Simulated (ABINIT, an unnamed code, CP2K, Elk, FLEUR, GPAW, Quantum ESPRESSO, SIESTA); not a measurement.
One structure in several programs: MoTe2 (P1, 6 atoms in the cell)

Self-consistent single point.

```
MoTe2
1.0
    1.76000    -3.04841     0.00000
    1.76000     3.04841     0.00000
    0.00000     0.00000    13.96000
Te Mo
4 2
Cartesian
  1.73075   0.92651  12.25163
  1.82911  -0.99653   5.35716
  1.77124  -1.03212   1.72798
  1.67849   0.99793   8.67742
  1.70988   0.99456   3.46658
  1.84053  -0.89033  10.39924
```

All programs got the same cell, k-point mesh and kind of occupations (in the unnamed code's words: kpoints.mp_grid.grid = 5 5 1; scf.occupations.method = fermi_dirac; scf.occupations.width = 0.01 eV); potentials, basis and cutoffs are each program's usual ones.

```tsv
code	model	pressure (GPa)	largest force (eV/Å)	gap on the mesh (eV)	k-points	cutoff
FLEUR	PBE, all-electron FLAPW (FLEUR), scalar-relativistic valence	–	–	0.650	13	Kmax 3.6 1/bohr
SIESTA	GGA PBE, numerical atomic orbitals TZP, PseudoDojo PBE standard norm-conserving potentials (rewritten from UPF to PSML)	6.54	3.557	0.653	13	grid 300 Ry
unnamed code	PBE, PAW files	4.40	3.379	0.641	13	420 eV
Elk	PBE, all-electron FP-LAPW, Elk's shipped species files, LAPW+lo basis	–	–	0.646	25	rgkmax 7.5
GPAW	PBE, GPAW PAW datasets PBE (gpaw-data 1.0.1)	3.78	3.333	0.632	13	600 eV
Quantum ESPRESSO	PBE, PSlibrary ultrasoft (PBE) pseudopotentials	4.70	3.413	0.621	13	55 Ry
ABINIT	PBE, PAW (JTH v2.0 PBE PAW)	5.42	3.466	0.602	13	544 eV
CP2K	PBE, GPW, DZVP-MOLOPT-SR-GTH basis, GTH-PBE potentials (GTH_POTENTIALS)	6.62	3.523	0.630	13	grid 500 Ry
```

Size of the force on each atom (eV/Å): Sizes of forces hide their directions.

```
code                Te1    Te2    Te3    Te4    Mo5    Mo6
----------------  -----  -----  -----  -----  -----  -----
SIESTA            1.689  0.793  1.395  2.571  2.023  3.557
unnamed           1.540  0.939  1.021  2.195  1.899  3.379
GPAW              1.511  0.975  0.952  2.119  1.878  3.333
Quantum ESPRESSO  1.563  0.898  1.101  2.274  1.925  3.413
ABINIT            1.594  0.878  1.153  2.337  1.926  3.466
CP2K              1.643  0.862  1.229  2.412  1.973  3.523
```

A dash marks a value that a program does not give, or that is left out as unsure.

Gaps are read on the mesh.

The spread over the programs that give each value: pressure within 2.84 GPa; largest force within 0.224 eV/Å; gap on the mesh within 0.051 eV.

The starting cell has typed, rounded lattice constants, without a prior relaxation at this level. Its atoms were displaced at random from the sites of space group no. 194. On the unnamed code's run: Spin-orbit coupling is off. In the base run, with a pressure of about 4 GPa the cell is away from its equilibrium volume at this level. In the base run, forces exceed 1 eV/Å.

Why do the programs differ, and what cannot be compared?

Differences of this kind can come from the potentials, where these differ, and from what each basis and cutoff leave unconverged. The valence holds different numbers of electrons (FLEUR 92, SIESTA 92, the unnamed code 92, GPAW 52, Quantum ESPRESSO 52, ABINIT 52, CP2K 52). The zero of total energies and Fermi levels follows the potentials and each program's conventions, so they are not compared here. SIESTA and CP2K use small atom-centred bases, whose incompleteness enters pressures, forces and empty levels differently from a plane-wave cutoff. FLEUR and Elk treat all electrons, but the usual bases taken here (sphere radii, linearisation, local orbitals, empty states) were not tested for convergence, so the values are no reference for the others. The unnamed code's pressure is given at a fixed set of plane waves, as the other plane-wave codes print theirs; with its correction for the finite basis it is 4.43 GPa. The programs reduce the same mesh by symmetry to different extents, which changes the work and not the result. In the pressure, SIESTA (by 1.99) and CP2K (by 2.08) lie more than 1 GPa from the median of the plane-wave programs. In the force vectors, SIESTA (by 0.399), GPAW (by 0.141), ABINIT (by 0.120) and CP2K (by 0.197) lie more than 0.08 eV/Å from the median of the plane-wave programs.

Keys are those of the unnamed code.
